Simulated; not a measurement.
Take BN in the zinc blende structure (space group F-43m, No. 216; a = 3.606 Å) as the base. Axes: x, y, z lie along the cube axes.

Computed with plane-wave PAW DFT at the PBEsol level (unnamed code 420 eV), no spin-orbit coupling.

For the base:

* **Valley order**: X along ⟨100⟩ 4.30 eV

The change: tensile biaxial strain of 1.50 % in the plane normal to [001], as in epitaxy on a mismatched substrate; the out-of-plane cell vector and the atoms relax.

**Question.** What happens to the hole mass?

**Answer.** In the base, three valence bands meet at Γ, with masses from 0.24 to 4.0 mₑ depending on band and direction. The strain lifts this degeneracy and leaves a single band on top, with a nearly isotropic hole mass of 0.51 mₑ.

**Question.** Predict the new valley order.

**Answer.** The valley order (the lowest conduction-band minima on the path, energy above the VBM, named in the base's zone) goes from X along ⟨100⟩ 4.30 eV to X along [001] 3.89 eV; X along [100] 4.26 eV.

The levels and masses belong to the bands next to the band gap. Masses are band curvatures over ±0.01 Å⁻¹ around the edge. Whether these cells are dynamically stable was not tested.
